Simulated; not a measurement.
# Hypothetical P6_3/mmc HgI2: response to strain

The parent structure is HgI$_{2}$ in the 2H-MoS2 type structure (space group P6_3/mmc, No. 194; a = 4.166 Å, c = 14.183 Å; a hypothetical phase, not in the database extracts checked). Axes: x lies along a and z along c of the hexagonal cell.

Strains are applied to the cell and any free atomic positions relax; under biaxial strain the out-of-plane vector relaxes too.

Level of theory: PBE-D3(BJ), spin-orbit coupling left out.

Notes on the quantities. pressure: mean of the normal stresses, compression positive.

```tsv
change	band gap	pressure	shortest interatomic distance
base	0.34 eV	0.00 GPa	3.073 Å
biaxial strain −1.14 %, plane normal [001], relaxed out of plane	0.35 eV	0.52 GPa	3.059 Å
biaxial strain −0.82 %, plane normal [001], relaxed out of plane	0.35 eV	0.37 GPa	3.063 Å
biaxial strain +3.37 %, plane normal [001], relaxed out of plane	0.25 eV	-1.26 GPa	3.121 Å
biaxial strain +3.47 %, plane normal [001], relaxed out of plane	0.25 eV	-1.29 GPa	3.122 Å
isotropic strain −4.21 %	zero	3.8 GPa	3.003 Å
isotropic strain +1.40 %	0.45 eV	-0.79 GPa	3.096 Å
isotropic strain +4.21 %	0.59 eV	-1.88 GPa	3.142 Å
```

A case with no gap was solved on a k-mesh chosen for an insulator, which is coarse for it. Spin-orbit coupling, missing from the scalar runs, can matter with Hg and I. Stability against distortions was not tested. All final runs are without spin polarisation. A zero or small gap of HgI2 under biaxial strain +3.37 %, plane normal [001], relaxed out of plane, HgI2 under biaxial strain +3.47 %, plane normal [001], relaxed out of plane and HgI2 under isotropic strain −4.21 % can be the functional's error rather than a property of the material.
